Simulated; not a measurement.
## A computed series for hypothetical P6_3/mmc SnS2: thickness series

Consider SnS₂ in the 2H-MoS2 type structure (space group P6_3/mmc, No. 194; a = 3.589 Å, c = 11.889 Å; a hypothetical phase, not in the database extracts checked; layered, stacked along the Cartesian z axis).

Free-standing slabs (3 atom(s) a layer) normal to the stacking axis with 15 Å of vacuum; in-plane cell relaxed.

Computed with PBE-D3(BJ) (PAW; 420 eV plane waves; spin-orbit coupling left out).

Notes on the quantities. electron mass: in-plane principal values.

| case | band gap | thickness between the outermost nuclei | electron mass | shortest interatomic distance | in-plane lattice parameter a |
|---|---|---|---|---|---|
| base | zero | – | – | 2.626 Å | 3.589 Å |
| 1 layer | 0.78 eV | 3.23 Å | 0.30, 0.62 mₑ (at M) | 2.623 Å | 3.581 Å |
| 2 layers | 0.49 eV | 9.05 Å | 0.26, 0.87 mₑ (at M) | 2.624 Å | 3.586 Å |
| 3 layers | 0.32 eV | 15.10 Å | 0.26, 0.70 mₑ (at M) | 2.624 Å | 3.585 Å |

Effective masses come from finite differences of ±0.01 Å⁻¹. Whether these cells are dynamically stable was not tested. All final runs are without spin polarisation. A zero or small gap of SnS2 can be the functional's error rather than a property of the material.
